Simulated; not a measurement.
We look at the energy of the reaction as written. Reaction: 2/3 cell B → cell A. The sign is products less reactants.

Cell A: a slab of HfO2 (P4₂/nmc) cut along (101), 24 atoms, rectangular cell of 3.60 × 6.38 Å (23.0 Å²), symmetry P2₁/m within 0.02 Å, 10.5 Å thick under 16 Å of vacuum, in-plane vectors held at the crystal's; planes from bottom to top: (O2 | Hf2 | O2) × 4; all atoms within 0.5 Å of the crystal's sites, in a cell too small to show a reconstruction; spin state with PBE: run without spin, k-point mesh 6×4×1.
```xyz
24
Lattice="3.6044 0.0000 0.0000 0.0000 6.3800 0.0000 0.0000 0.0000 26.7233" Properties=species:S:1:pos:R:3 pbc="T T T"
Hf     1.8022     3.6063     8.9047
Hf     0.0000     0.2811     9.0534
O      1.8022     5.4959     8.0982
O      1.8022     1.2026     9.5798
O      0.0000     4.8184     9.8864
O      0.0000     2.7046     8.2873
Hf     1.8022     1.4936    11.8306
Hf     0.0000     4.5996    11.9431
O      1.8022     3.3694    10.9948
O      1.8022     5.4983    12.4812
O      0.0000     2.7244    12.7808
O      0.0000     0.6077    11.2572
Hf     1.8022     5.7842    14.7802
Hf     0.0000     2.5102    14.8927
O      1.8022     1.2794    13.9425
O      1.8022     3.3961    15.4661
O      0.0000     0.6343    15.7285
O      0.0000     4.8855    14.2421
Hf     1.8022     3.7227    17.6699
Hf     0.0000     0.3975    17.8186
O      1.8022     5.5653    16.8369
O      1.8022     1.2992    18.4360
O      0.0000     4.8879    18.6251
O      0.0000     2.8012    17.1435
```

Cell B: a slab of HfO2 (P2₁/c) cut along (1 1 -1), 36 atoms, oblique cell of 7.33 × 6.78 Å (44.6 Å²), symmetry P-1 within 0.02 Å, 8.9 Å thick under 16 Å of vacuum, in-plane vectors held at the crystal's; planes from bottom to top: O | Hf4O4 | O3 | Hf4O8 | O3 | Hf4O4 | O; all atoms within 0.5 Å of the crystal's sites, in a cell too small to show a reconstruction; spin state with PBE: run without spin, k-point mesh 4×4×1.
```xyz
36
Lattice="7.3349 0.0000 0.0000 2.9996 6.0840 0.0000 0.0000 0.0000 24.8502" Properties=species:S:1:pos:R:3 pbc="T T T"
Hf     5.0212     1.0423     8.9140
Hf     6.4090     3.8376     9.4211
Hf     1.5957     0.7382     9.4579
Hf     2.4766     4.1538     9.1723
O      3.4455    -0.0050    10.1685
O      7.9897     4.8705     8.4591
O      8.2748     2.7013     9.9627
O      3.0034     2.0427     8.5545
O      5.8937     2.5622     7.9938
O      5.4226     2.1881    10.5032
O      4.5275     4.6978     9.1100
O      6.9851     0.2228     8.9634
Hf     8.6189     2.8108    12.0639
Hf    10.0983     5.7128    12.7863
Hf     5.1803     2.5693    12.5416
Hf     6.2021     5.9544    12.3086
O      7.1592     1.8281    13.3200
O      1.2235     0.6116    11.5301
O      4.6238     4.5555    13.0867
O      6.7586     3.9682    11.7634
O      2.3716     4.4531    11.1602
O      9.0108     4.0706    13.6899
O      5.1849     0.3750    12.5893
O      3.1978     2.0647    12.2609
Hf     4.9733     4.6861    15.4291
Hf     3.3616     1.3974    15.9362
Hf     8.9058     4.3699    15.6779
Hf     6.7870     1.7014    15.3923
O      3.3926     3.6531    16.3910
O      4.9373     2.4447    14.6817
O      5.3793     0.3969    16.2957
O      3.1075     5.8223    14.8874
O      2.9601     0.2516    14.3470
O      5.4886     5.9615    16.8564
O      1.3976     2.2169    15.8867
O      6.8548     3.8258    15.7402
```

Computed with an electronic-structure code (plane waves, PAW), the program's default PAW set, cutoff 420 eV, 500 eV for r2SCAN. The structures are at rest with PBE, within the held lattices; other levels are single points on them. HSE06 runs on coarser k-point meshes, mended by the PBE difference between the two meshes. Neutral cells; Fermi-Dirac smearing of at most 0.05 eV in the solids, energies taken to zero width. The lattices are those relaxed with PBE, so at other levels the solids can be strained, which adds to the spread. Larger cells are relaxed from a start prepared with the learned potential CHGNet, on a coarser mesh till forces fall under 0.03 eV/Å, which some starts already meet. A dispersion term (D3(BJ), or D4 for r2SCAN) was computed beside these levels and is taken off wherever the name lacks it. Nuclei at rest; no vibrational terms. No structure search was made; lower ones may exist. Spin-orbit coupling is left out. Values are for these cell sizes. The cells' k-point meshes differ in density, so the last digit is unsettled.

Task: What value does PBE give?

Result: 0.72 eV, for 2/3 cell B → cell A.

Task: List the value at the remaining levels and say how far they part.

Result: 
```tsv
Level	value (eV)	less PBE
r2SCAN	0.38	-0.34
HSE06	0.53	-0.19
```

The levels shown span 0.34 eV, from r2SCAN (0.38) to PBE (0.72).

The program is a quantum-chemistry and plane-wave code.
